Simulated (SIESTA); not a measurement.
Checking a run of SIESTA on ZnS (P6_3mc, 16 atoms in the cell). The aim is a self-consistent single point with DFT, LDA PW92, numerical atomic orbitals TZP, PseudoDojo LDA standard norm-conserving potentials (rewritten from UPF to PSML).

Cell that was meant: a = 3.8450 Å, b = 3.8449 Å, c = 25.1299 Å, α = 90.00°, β = 90.00°, γ = 120.00°.

Part of the input:

```
    0   0   1  0.0
%endblock kgrid.MonkhorstPack
OccupationFunction           FD
ElectronicTemperature        2.0 eV

MaxSCFIterations             150
SCF.Mixer.Method             Pulay
```

The program printed (abridged):

```
reinit: Reading from file input.fdf

reinit: System Name: ZnS
reinit: System Label: zns

   [... lines left out ...]
       -1.922475    3.329824    0.000000
        0.000000    0.000000   25.129913

outcell: Cell vector modules (Ang)   :    3.844951    3.844950   25.129913
outcell: Cell angles (23,13,12) (deg):     90.0000     90.0000    120.0000
outcell: Cell volume (Ang**3)        :    321.7385
new_DM -- step:     1
Initializing Density Matrix...

Attempting to read DM from file... Failed...
DM filled with atomic data:

InitMesh: MESH = 48 x 48 x 320 = 737280
InitMesh: Mesh cutoff (required, used) =   400.000   448.146 Ry

stepf: Fermi-Dirac step function
        iscf     Eharris(eV)        E_KS(eV)     FreeEng(eV)     dDmax    Ef(eV) dHmax(eV)
   scf:    1   -46445.342229   -47377.583645   -47526.995470  2.841923  0.227504 51.139467
   scf:    2   -47993.026848   -47737.375225   -47847.673757  1.206489 -1.298415 22.698681
   scf:    3   -47878.564947   -47821.664027   -47910.803386  0.405089 -2.036219  6.854863
   scf:    4   -47830.120550   -47826.037746   -47913.102466  0.040804 -2.114482  4.837138
   scf:    5   -47820.374678   -47823.266530   -47911.701061  0.027590 -2.056690  6.053561
   [... 11 lines left out ...]
   scf:   17   -47833.363605   -47833.365152   -47915.313438  0.000110 -2.541837  0.001960
   scf:   18   -47833.363831   -47833.364491   -47915.313438  0.000053 -2.541853  0.001331
   scf:   19   -47833.362232   -47833.363362   -47915.313438  0.000142 -2.541899  0.000357
   scf:   20   -47833.363166   -47833.363264   -47915.313438  0.000019 -2.541913  0.000189
SCF Convergence by DM+H criterion
max |DM_out - DM_in|         :     0.0000187301
max |H_out - H_in|      (eV) :     0.0001887730
SCF cycle converged after 20 iterations

Using DM_out to compute the final energy and forces

siesta: E_KS(eV) =           -47833.3633

siesta: E_KS - E_eggbox =    -47833.3633

siesta: Atomic forces (eV/Ang):
     1    0.000025   -0.000017    0.053086
     2   -0.000025    0.000017    0.053090
     3    0.000010   -0.000002   -0.000007
     4   -0.000009    0.000002   -0.000007
     5    0.000012   -0.000004   -0.010311
     6   -0.000012    0.000004   -0.010310
     7   -0.000018    0.000013   -0.010277
     8    0.000018   -0.000013   -0.010274
     9    0.000012   -0.000004   -0.001280
    10   -0.000012    0.000003   -0.001277
   [... lines left out ...]
siesta: FreeEng =    -47915.313438
siesta: Cell volume =        321.738531 Ang**3
siesta:          94.33454972         94.84968363  kBar
   [... lines left out ...]
     6     0.156531   19.843469  Zn
     7     0.171555   19.828445  Zn
     8     0.171555   19.828445  Zn
     9    -0.155975    6.155975  S
    10    -0.155975    6.155975  S
    11    -0.153234    6.153234  S
    12    -0.153234    6.153234  S
    13    -0.163232    6.163232  S
    14    -0.163232    6.163232  S
    15    -0.168198    6.168198  S
    16    -0.168198    6.168198  S
 Total    -0.000000
```

Task: Can these results be used? Check the input.

Result: The run is not sound. The fault is a smearing width that is far too large. A width of many tenths of an electronvolt moves electrons far across the Fermi level or the gap, and the free energy and its derivatives carry a large smearing term. To fix it, use a width small against the gap or band features. The run converged in 20 iterations without an error; against the sound input the free energy falls by 1.79 eV/atom, the pressure goes from -4.46 to 9.43 GPa, the largest force goes from 0.032 to 0.059 eV/Å and the gap on the mesh goes from 2.057 to 2.248 eV.

The sound input it was made from differs as follows (other fixes are possible):
```diff
-ElectronicTemperature        2.0 eV
+ElectronicTemperature        10 K
```

With that input, the run converged in 14 iterations: free energy E − TS -47886.7206 eV; top of the valence band (on the code's own zero) -4.22 eV; gap on the k-point mesh 2.06 eV; pressure -4.46 GPa; largest force (vector length) 0.032 eV/Å (DFT, LDA PW92, numerical atomic orbitals TZP, PseudoDojo LDA standard norm-conserving potentials (rewritten from UPF to PSML)).

On the sound input: the starting cell comes from a database of computed structures (which also holds hypothetical and non-ambient phases and stackings), without a prior relaxation at this level. Its lattice was rescaled by a random factor within 2.5 % of one. Values carry the incompleteness of an atom-centred basis. With a pressure of about -4 GPa the cell is away from its equilibrium volume at this level.
